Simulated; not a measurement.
# Layer couplings of GaAs

Some of 17 computed stackings. The model is E = E0 − Σ J_n ⟨s_i s_(i+n)⟩ a layer, n up to 3.

Methods: PBE (plane waves to 420 eV, PAW); HSE06 (plane waves to 420 eV, PAW). Geometries and values that name no level are of the first. Scalar-relativistic, without spin–orbit coupling; PBE gaps are too small against experiment. HSE06 ran on meshes of its own (6×6×6, 6×6×2); its edges and gaps are taken over the mesh and over extra points off it, mostly where PBE has its edges.

```csv
Hägg sequence,E − E(3C) (meV a layer)
--+-+,+18.9
---++-++,+11.6
+,0.0
---+-+++,+11.7
--+,+15.6
--+-+-++,+17.7
--++,+11.6
--+-++-+,+17.7
---+++,+7.7
```

Fit the couplings to all stackings.

J1 = +12.0, J2 = -0.2, J3 = 0.0 meV, rms error 0.0 meV a layer.
